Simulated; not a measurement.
## Response to strain in BeTe

Take BeTe in the zinc blende structure (space group F-43m, No. 216; a = 5.6043 Å) as the base. Axes: x, y, z lie along the cube axes.

Strains are applied to the cell and any free atomic positions relax; under biaxial strain the out-of-plane vector relaxes too.

All numbers come from PBEsol/PAW, no spin-orbit coupling.

```csv
"biaxial strain, plane normal [001], relaxed out of plane (%)",out-of-plane strain (%)
0,0.00
0.5,-0.40
1,-0.80
1.5,?
2,-1.63
2.5,-2.05
3,-2.48
```

Fit ε⊥ = −νε + γε² (strains in %) to the rows shown and predict the withheld row.

Least squares on the printed values gives ν = 0.79 (the biaxial Poisson response) and γ = -0.012 (largest residual 0.00 %); this predicts -1.21 %, and the run gives -1.22 %, in agreement.

No phonon test of stability was made.
